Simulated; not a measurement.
ZnO: uniaxial strain ε_xx = +1.20 %

Take ZnO in the wurtzite structure (space group P6_3mc, No. 186; a = 3.2300 Å, c = 5.2144 Å) as the base. Axes: x lies along a and z along c of the hexagonal cell.

Modification: the cell is stretched by 1.20 % along x with no lateral relaxation; the atoms relax in the strained cell.

The values are results of PBEsol, spin-orbit coupling left out, not measurements. Settings: 12×12×7 k-points, 0.05 eV Fermi–Dirac smearing.

| quantity | base | changed | shift |
|---|---|---|---|
| volume per atom | 11.78 Å³ | 11.92 Å³ | +0.14 Å³ |
| space group | P6_3mc (No. 186) | Cmc2_1 (No. 36) | – |
| energy relative to the base (free energy F) | 0 meV/atom | +1.1 meV/atom | +1.1 meV/atom |
| pressure (mean of the normal stresses, compression positive) | 0.00 GPa | -1.70 GPa | -1.70 GPa |
| band gap | 0.70 eV | 0.68 eV | -0.02 eV |
| gap character | direct at Γ | direct at Γ | – |
| electron mass | 0.13 mₑ (at Γ) | 0.13 mₑ (at Γ) | – |
| hole mass | – | 1.2 mₑ along x, 0.13 mₑ along y, 3.0 mₑ along z (at Γ) | – |
| valence-band top at Γ (three highest levels, from the VBM) | 0.00, 0.00, -0.10 eV | 0.00, -0.03, -0.10 eV | – |
| stress (xx, yy, zz, yz, xz, xy; compression positive) | – | (-2.40, -1.43, -1.26, 0.00, 0.00, 0.00) GPa | – |

Final structure:

```
CELL_PARAMETERS angstrom
      3.26872     0.00000     0.00000
     -1.63436     2.79723     0.00000
      0.00000     0.00000     5.21438
ATOMIC_POSITIONS crystal
  Zn 0.33256 0.66513 0.00077
  Zn 0.66744 0.33487 0.50077
  O  0.33209 0.66418 0.38123
  O  0.66791 0.33582 0.88123
```

Masses are band curvatures over ±0.01 Å⁻¹ around the edge. No phonon test of stability was made. k-point labels follow each cell's own Brillouin zone.
